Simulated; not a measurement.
Consider this model of amorphous Hf18O36H. The frame is taken from the quench, at a set temperature of 300 K (mean kinetic temperature of the stretch 404 K), run with the CHGNet potential and a short-range wall. O atoms were pushed apart under 1.9 Å during the dynamics, to hinder bonds among them. The volume is set by the preparation, not predicted. It is a model cell: composition and starting density were chosen by hand, and all elements were melted together. Formal charges leave 1 electron over. The stretch lasted under a few ps.

```
CELL_PARAMETERS angstrom
      8.89627     0.00000     0.00000
      0.00000     8.89627     0.00000
      0.00000     0.00000     8.89627
ATOMIC_POSITIONS crystal
  Hf 0.31904 0.99197 0.54287
  Hf 0.69364 0.39363 0.13402
  Hf 0.96674 0.01523 0.47311
  Hf 0.21824 0.65382 0.61843
  Hf 0.42480 0.31635 0.77065
  Hf 0.63669 0.17576 0.46349
  Hf 0.69209 0.80996 0.63773
  Hf 0.89801 0.63022 0.36947
  Hf 0.56034 0.71495 0.98501
  Hf 0.73353 0.12223 0.85016
  Hf 0.14298 0.99382 0.84920
  Hf 0.27584 0.49224 0.06251
  Hf 0.18822 0.31396 0.43629
  Hf 0.91303 0.64875 0.94459
  Hf 0.47669 0.68741 0.34371
  Hf 0.05404 0.34731 0.78839
  Hf 0.14881 0.83467 0.17157
  Hf 0.46936 0.07359 0.11493
  O  0.73231 0.62886 0.09438
  O  0.48943 0.52268 0.18558
  O  0.25327 0.00878 0.06830
  O  0.44921 0.50554 0.89979
  O  0.78306 0.02526 0.63044
  O  0.76669 0.15388 0.07481
  O  0.09757 0.55300 0.45252
  O  0.67814 0.72595 0.40744
  O  0.00133 0.86150 0.97098
  O  0.32358 0.82860 0.72409
  O  0.81427 0.12466 0.34363
  O  0.61205 0.92795 0.86652
  O  0.62910 0.26110 0.68562
  O  0.29986 0.12501 0.74400
  O  0.32180 0.72251 0.05057
  O  0.43341 0.60522 0.54010
  O  0.39855 0.22376 0.50351
  O  0.27185 0.81027 0.37999
  O  0.71743 0.66295 0.81074
  O  0.87866 0.40442 0.94491
  O  0.05549 0.61720 0.13904
  O  0.54934 0.87085 0.15975
  O  0.96695 0.85424 0.31274
  O  0.96807 0.13819 0.84015
  O  0.24705 0.42980 0.65391
  O  0.52975 0.21667 0.94968
  O  0.89329 0.73275 0.57960
  O  0.54583 0.22870 0.26389
  O  0.79438 0.43096 0.32222
  O  0.53774 0.96164 0.50329
  O  0.00639 0.24142 0.57008
  O  0.16542 0.08474 0.38219
  O  0.09998 0.92975 0.63505
  O  0.22594 0.35004 0.22400
  O  0.08521 0.58924 0.80509
  O  0.21576 0.31738 0.93053
  H  0.79592 0.12715 0.18390
```

Computed with PBE, scalar-relativistic without spin-orbit coupling (plane waves to 420 eV, PAW). Sampling: the zone centre alone; Fermi-Dirac width 0.02 eV; collinear spin, started from a total moment of 1 μB (at the end a net moment of 1.0 μB). One k-point is coarse where levels lie close to the Fermi energy, as here: forces can move by some tenths of an eV/Å on a denser mesh.

Task: What static pressure (without the ions' kinetic part) does the frame have on this sampling and cutoff?

Result: 2.91 GPa

Task: Predict the force on each atom.

Result: 
| atom | Fx | Fy | Fz |
|---|---|---|---|
| Hf1 | 0.07 | 0.97 | 0.47 |
| Hf2 | -0.01 | -1.08 | -0.28 |
| Hf3 | -1.10 | 0.64 | 0.19 |
| Hf4 | 0.24 | 0.43 | 0.42 |
| Hf5 | -0.72 | 0.60 | -1.61 |
| Hf6 | -0.81 | -0.74 | 1.52 |
| Hf7 | -0.18 | 0.13 | -0.83 |
| Hf8 | 0.19 | 1.24 | 0.06 |
| Hf9 | -2.20 | 0.75 | -1.44 |
| Hf10 | 0.11 | -0.29 | -0.70 |
| Hf11 | 0.53 | -0.18 | -0.23 |
| Hf12 | -0.45 | 0.62 | 1.02 |
| Hf13 | 0.71 | 0.53 | 0.65 |
| Hf14 | 0.18 | -0.71 | -0.56 |
| Hf15 | -0.83 | 1.05 | -0.68 |
| Hf16 | -1.42 | 0.11 | -0.98 |
| Hf17 | 0.12 | -0.58 | 0.37 |
| Hf18 | 0.22 | -0.47 | 0.19 |
| O19 | 1.29 | -0.38 | 0.83 |
| O20 | 0.13 | -0.27 | -0.03 |
| O21 | 0.37 | 0.76 | -0.51 |
| O22 | 0.42 | 0.59 | -0.11 |
| O23 | 0.21 | -0.71 | 0.13 |
| O24 | -0.46 | 0.36 | 0.38 |
| O25 | -0.87 | -0.71 | -0.95 |
| O26 | 1.36 | -0.41 | 0.66 |
| O27 | 0.25 | -0.61 | 0.66 |
| O28 | 0.56 | 0.00 | 0.13 |
| O29 | 0.13 | -0.25 | 0.16 |
| O30 | 0.57 | -0.20 | -0.08 |
| O31 | 0.79 | 0.41 | 0.05 |
| O32 | -0.17 | -0.39 | 0.25 |
| O33 | -0.51 | -0.17 | 0.65 |
| O34 | -0.06 | 0.04 | 0.17 |
| O35 | -0.73 | 0.27 | 0.25 |
| O36 | 0.85 | -0.36 | 0.04 |
| O37 | -0.21 | 0.29 | 0.32 |
| O38 | -0.34 | 0.93 | -0.13 |
| O39 | -0.04 | -0.09 | 0.10 |
| O40 | -0.41 | 0.04 | 0.38 |
| O41 | 0.12 | -1.04 | -0.92 |
| O42 | 0.24 | -0.39 | 0.39 |
| O43 | -0.09 | -1.90 | 0.12 |
| O44 | -0.05 | 0.26 | 0.48 |
| O45 | -0.02 | -0.04 | -0.24 |
| O46 | 0.21 | 0.26 | -1.48 |
| O47 | -0.06 | 0.01 | -0.10 |
| O48 | 0.31 | -0.15 | -0.13 |
| O49 | 0.75 | 1.17 | 0.03 |
| O50 | 0.36 | 0.06 | 0.09 |
| O51 | -0.25 | -0.37 | -0.08 |
| O52 | 0.08 | 0.35 | 0.39 |
| O53 | -0.40 | -0.12 | 0.44 |
| O54 | 0.60 | 0.10 | -0.06 |
| H55 | 0.40 | -0.38 | 0.13 |
(forces in eV/Å)
